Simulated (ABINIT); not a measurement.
## Worked example: self-consistent single point of CsI (Pm-3m, 2 atoms in the cell) in ABINIT

Computed with PBEsol, norm-conserving pseudopotentials (PseudoDojo nc-sr-04 PBEsol standard) (plane waves; ABINIT).

This input was run:

```
# CsI, PseudoDojo nc-sr-04 PBEsol standard
pp_dirpath "./"
pseudos "Cs.upf, I.upf"
acell 8.6101402444 8.6101402444 8.6101402444
rprim
         1.0000000000    0.0000000000    0.0000000000
         0.0000000000    1.0000000000    0.0000000000
         0.0000000000    0.0000000000    1.0000000000
natom 2
ntypat 2
znucl 55 53
typat 1 2
xred
         0.0000000000    0.0000000000    0.0000000000
         0.5000000000    0.5000000000    0.5000000000
ecut 35 Ha
occopt 3
tsmear 0.00036749
nband 13
kptopt 1
ngkpt 3 3 3
nshiftk 1
shiftk 0 0 0
nstep 60
tolvrs 1.0e-12
prtwf 0
prtden 0
enunit 2
```

Output, abridged:

```
 Symmetries : space group Pm -3 m (#221); Bravais cP (primitive cubic)

 -outvars: echo values of preprocessed input variables --------
            acell      8.6101402444E+00  8.6101402444E+00  8.6101402444E+00 Bohr
             ecut      3.50000000E+01 Hartree
           enunit           2
              ixc     -116133
         kptrlatt        3    0    0      0    3    0      0    0    3
          kptrlen      2.58304207E+01
            natom           2
            nband          13
            ngfft          48      48      48
             nkpt           4
            nstep          60
             nsym          48
           ntypat           2
           occopt           3
          spgroup         221
           tolvrs      1.00000000E-12
           tsmear      3.67490000E-04 Hartree
            typat      1  2
             xred      0.0000000000E+00  0.0000000000E+00  0.0000000000E+00
                       5.0000000000E-01  5.0000000000E-01  5.0000000000E-01
            znucl       55.00000   53.00000

== DATASET  1 ==================================================================

 Real(R)+Recip(G) space primitive vectors, cartesian coordinates (Bohr,Bohr^-1):
 R(1)=  8.6101402  0.0000000  0.0000000  G(1)=  0.1161421  0.0000000  0.0000000
 R(2)=  0.0000000  8.6101402  0.0000000  G(2)=  0.0000000  0.1161421  0.0000000
 R(3)=  0.0000000  0.0000000  8.6101402  G(3)=  0.0000000  0.0000000  0.1161421
 Unit cell volume ucvol=  6.3830857E+02 bohr^3
 Angles (23,13,12)=  9.00000000E+01  9.00000000E+01  9.00000000E+01 degrees

 getcut: wavevector=  0.0000  0.0000  0.0000  ngfft=  48  48  48
         ecut(hartree)=     35.000   => boxcut(ratio)=   2.09330

12 -116133 3 -1 2384                          pspcod,pspxc,lmax,lloc,mmax
     nproj     2     2     2     2

12 -116133 3 -1 1182                          pspcod,pspxc,lmax,lloc,mmax
     nproj     2     2     2     2

   6.39255034E+02                                ecore*ucvol(ha*bohr**3)

_setup2: Arith. and geom. avg. npw (full set) are    6318.111    6318.106

--- !BeginCycle
solver: {iscf: 7, nstep: 60, nline: 4, wfoptalg: 0, }
tolerances: {tolvrs: 1.00E-12, }
...

     iter   Etot(hartree)      deltaE(h)  residm     vres2
 ETOT  1  -36.420576236065    -3.642E+01 9.066E-03 8.171E+01
 ETOT  2  -36.435539795992    -1.496E-02 4.476E-04 2.756E+00
 ETOT  3  -36.435666453495    -1.267E-04 2.430E-04 3.318E-01
 ETOT  4  -36.435681684843    -1.523E-05 7.979E-05 1.022E-02
 ETOT  5  -36.435682338224    -6.534E-07 2.894E-05 2.250E-04
 ETOT  6  -36.435682379706    -4.148E-08 1.249E-05 6.315E-06
 ETOT  7  -36.435682383432    -3.726E-09 4.353E-06 1.642E-07
 ETOT  8  -36.435682383849    -4.166E-10 1.972E-06 2.462E-08
 ETOT  9  -36.435682383898    -4.894E-11 6.732E-07 9.922E-10
 ETOT 10  -36.435682383902    -4.583E-12 3.148E-07 3.101E-10
 ETOT 11  -36.435682383904    -1.549E-12 1.055E-07 2.910E-11
 ETOT 12  -36.435682383902     2.210E-12 5.040E-08 7.619E-13

 At SCF step   12       vres2   =  7.62E-13 < tolvrs=  1.00E-12 =>converged.

 Cartesian components of stress tensor (hartree/bohr^3)
  sigma(1 1)=  1.02897988E-05  sigma(3 2)=  0.00000000E+00
  sigma(2 2)=  1.02897988E-05  sigma(3 1)=  0.00000000E+00
  sigma(3 3)=  1.02897988E-05  sigma(2 1)=  0.00000000E+00

 ----iterations are completed or convergence reached----

 reduced coordinates (array xred) for    2 atoms
       0.000000000000      0.000000000000      0.000000000000
       0.500000000000      0.500000000000      0.500000000000
 cartesian forces (eV/Angstrom) at end:
    1     -0.00000000000000    -0.00000000000000    -0.00000000000000
    2     -0.00000000000000    -0.00000000000000    -0.00000000000000
 frms,max,avg= 0.0000000E+00 0.0000000E+00   0.000E+00  0.000E+00  0.000E+00 e/A
 length scales=  8.610140244400  8.610140244400  8.610140244400 bohr
              =  4.556289980100  4.556289980100  4.556289980100 angstroms
 Fermi (or HOMO) energy (hartree) =   0.08392   Average Vxc (hartree)=  -0.29495
 Eigenvalues (hartree) for nkpt=   4  k points:
 kpt#   1, nband= 13, wtk=  0.03704, kpt=  0.0000  0.0000  0.0000 (reduced coord)
  -0.69714   -0.34188   -0.20737   -0.20737   -0.20737    0.04827    0.04827    0.04827
   0.18830    0.20124    0.20124    0.33693    0.33693
      occupation numbers for kpt#   1
   2.00000    2.00000    2.00000    2.00000    2.00000    2.00000    2.00000    2.00000
   0.00000    0.00000    0.00000    0.00000    0.00000
 prteigrs : prtvol=0 or 1, do not print more k-points.

 Fermi (or HOMO) energy (eV) =   2.28369   Average Vxc (eV)=  -8.02608
 Eigenvalues (   eV  ) for nkpt=   4  k points:
 kpt#   1, nband= 13, wtk=  0.03704, kpt=  0.0000  0.0000  0.0000 (reduced coord)
 -18.97003   -9.30301   -5.64285   -5.64285   -5.64285    1.31354    1.31354    1.31354
   5.12396    5.47614    5.47614    9.16826    9.16826
 prteigrs : prtvol=0 or 1, do not print more k-points.

--- !EnergyTerms
comment             : Components of total free energy in Hartree
kinetic             :  8.34183346979413E+00
hartree             :  4.00942359635870E+00
xc                  : -1.08291938694583E+01
Ewald energy        : -2.72871632295197E+01
psp_core            :  1.00148276684205E+00
local_psp           : -1.69801478620745E+01
non_local_psp       :  5.30808274415608E+00
internal            : -3.64356823839015E+01
'-kT*entropy'       :  2.50876363294884E-16
total_energy        : -3.64356823839015E+01
total_energy_eV     : -9.91465339549385E+02
band_energy         : -3.18270300371529E+00
...

-Cartesian components of stress tensor (GPa)         [Pressure= -3.0274E-01 GPa]
- sigma(1 1)=  3.02736282E-01  sigma(3 2)=  0.00000000E+00
- sigma(2 2)=  3.02736282E-01  sigma(3 1)=  0.00000000E+00
- sigma(3 3)=  3.02736282E-01  sigma(2 1)=  0.00000000E+00

 Calculation completed.
```

The run converged in 12 iterations.

The starting cell has typed, rounded lattice constants, without a prior relaxation at this level. Its lattice was rescaled by up to half a per cent.
